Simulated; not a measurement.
Consider CdS in the wurtzite structure (space group P6_3mc, No. 186; a = 4.1643 Å, c = 6.7688 Å). Axes: x lies along a and z along c of the hexagonal cell.

All numbers come from an electronic-structure code, r2SCAN, PAW, cutoff 500 eV, spin-orbit coupling left out, earlier PAW set.

Base values:

```
Property    Value
--------  -------
Band gap  1.63 eV
```

One thing is altered: a free-standing slab of 2 layers (8 atoms, 4 a layer; each layer is two atomic planes of one Cd and one S, and d12 is the spacing between the mean heights of the outermost two planes) is cut normal to the y axis, with 15 Å of vacuum and the in-plane cell held at bulk.

Predict the new band gap, excess energy per area of both faces and change of the spacing d12 from its bulk value of 1.202 Å.

The band gap rises by 0.39 eV, from 1.63 eV to 2.02 eV; the excess energy per area of both faces (slab less bulk energy over the cell's area: twice a surface energy) comes out as 0.81 J/m²; the change of the spacing d12 from its bulk value of 1.202 Å amounts to -22.5 %.

The excess energy carries the mismatch between the slab's and the bulk's meshes. Whether these cells are dynamically stable was not tested.
